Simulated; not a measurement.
A 96-atom cell of Ba on the Hf site in monoclinic HfO2, charge −2, off equilibrium (a step of a relaxation). Computed with PBE, PAW (plane waves to 420 eV). 2×2×2 shifted k-points, no spin polarisation. The relaxation began from host sites, with small random moves.

```
96
Lattice="10.323 0.000 0.003 0.000 10.424 0.000 -1.800 0.000 10.552" Properties=species:S:1:pos:R:3 pbc="T T T"
Ba     1.229     0.195     1.177
Hf     0.805     2.362     3.753
Hf     3.493     2.827     1.516
Hf     3.021     4.986     4.169
O     -0.434     0.905     4.448
O     -0.028     1.885     1.879
O      1.447     3.877     5.160
O      1.899     3.963     2.517
O      2.424     1.327     2.916
O      2.943     1.411     0.068
O      4.239     3.509     3.442
O      4.680     4.317     0.804
Hf     0.343     0.225     6.382
Hf    -0.114     2.398     9.037
Hf     2.573     2.822     6.818
Hf     2.121     4.993     9.455
O     -1.399     0.917     9.613
O     -0.872     1.713     7.101
O      0.540     3.881    10.424
O      0.983     3.941     7.795
O      1.471     1.268     8.028
O      1.905     1.345     5.420
O      3.329     3.501     8.718
O      3.783     4.320     6.081
Hf     1.233     5.430     1.108
Hf     0.802     7.590     3.738
Hf     3.455     8.072     1.545
Hf     3.035    10.180     4.150
O     -0.421     6.097     4.483
O      0.048     6.887     1.833
O      1.432     9.079     5.173
O      1.968     9.005     2.678
O      2.381     6.468     2.764
O      2.827     6.534     0.118
O      4.252     8.716     3.434
O      4.661     9.545     0.835
Hf     0.333     5.441     6.369
Hf    -0.103     7.590     9.021
Hf     2.569     8.053     6.814
Hf     2.140    10.205     9.463
O     -1.317     6.105     9.742
O     -0.868     6.916     7.105
O      0.591     8.985    10.353
O      0.996     9.158     7.782
O      1.481     6.475     8.030
O      1.920     6.549     5.407
O      3.328     8.715     8.718
O      3.780     9.531     6.079
Hf     6.409     0.218     1.096
Hf     5.945     2.390     3.744
Hf     8.638     2.823     1.577
Hf     8.187     4.988     4.174
O      4.753     0.899     4.479
O      5.201     1.708     1.836
O      6.596     3.865     5.162
O      7.031     3.957     2.531
O      7.532     1.268     2.771
O      8.000     1.365     0.121
O      9.380     3.518     3.454
O      9.833     4.337     0.796
Hf     5.499     0.223     6.383
Hf     5.059     2.385     9.022
Hf     7.745     2.820     6.821
Hf     7.284     4.987     9.465
O      3.855     0.889     9.754
O      4.293     1.710     7.119
O      5.693     3.878    10.423
O      6.152     3.948     7.788
O      6.621     1.269     8.022
O      7.082     1.336     5.399
O      8.492     3.503     8.719
O      8.936     4.322     6.081
Hf     6.403     5.444     1.104
Hf     5.949     7.585     3.737
Hf     8.650     8.027     1.558
Hf     8.185    10.198     4.168
O      4.738     6.106     4.476
O      5.196     6.918     1.841
O      6.603     9.087     5.147
O      7.048     9.168     2.531
O      7.522     6.469     2.777
O      7.976     6.538     0.118
O      9.404     8.674     3.428
O      9.664     9.431     0.749
Hf     5.495     5.433     6.378
Hf     5.058     7.598     9.020
Hf     7.742     8.050     6.822
Hf     7.325    10.212     9.452
O      3.841     6.102     9.750
O      4.297     6.927     7.112
O      5.660     9.077    10.424
O      6.142     9.149     7.771
O      6.631     6.470     8.036
O      7.076     6.550     5.399
O      8.489     8.712     8.663
O      8.944     9.529     6.061
```

Q: Which atoms (counted from 1) feel the largest forces, and how much energy is released from this step to the end of the relaxation?

A: 
| atom | Fx | Fy | Fz | size (eV/Å) |
|---|---|---|---|---|
| O6 | -0.79 | 1.66 | 1.17 | 2.18 |
| O10 | 1.20 | 1.00 | -1.20 | 1.97 |
| O17 | 0.14 | 1.06 | -1.41 | 1.77 |
| O43 | 1.37 | -0.75 | -0.54 | 1.65 |
| O9 | 1.07 | 0.89 | 0.83 | 1.62 |
| O32 | 0.65 | -1.09 | 0.94 | 1.58 |
From this step to the end, relaxation lowers the energy by 1.47 eV.
